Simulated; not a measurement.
Start from BaTiO3 (space group P4mm, No. 99; a = 3.9555 Å, c = 4.0461 Å). Axes: x, y, z lie along a, b, c of the conventional cell.

Computed with PBEsol, PAW, 420 eV (no SOC), earlier PAW set.

For the base:

```
Quantity               Result
-------------------  --------
Band gap              1.85 eV
Pressure             0.0 kbar
Smallest direct gap   2.22 eV
```

Modification: a pure shear with ε_yz = ε_zy = -0.0249, atoms relaxed at fixed cell.

Q: How does this affect the band gap?

A: The band gap grows by 0.165 eV to 2.02 eV.

Q: What does the calculation give for the pressure after the change?

A: The pressure (mean of the normal stresses, compression positive) goes from zero to 10.0 kbar.

Q: What happens to the largest internal atomic displacement?

A: The largest internal atomic displacement comes out as 0.065 Å.

Q: What does the calculation give for the smallest direct gap after the change?

A: The smallest direct gap rises by 0.09 eV, from 2.22 eV to 2.31 eV.

Q: What happens to the electron mass?

A: The electron mass comes out as 0.46 mₑ along x, 0.58 mₑ along y, 1.8 mₑ along z (at Γ).

The cells carry an imposed strain or load. Effective masses come from finite differences of ±0.01 Å⁻¹. No phonon test of stability was made. All final runs are without spin polarisation.
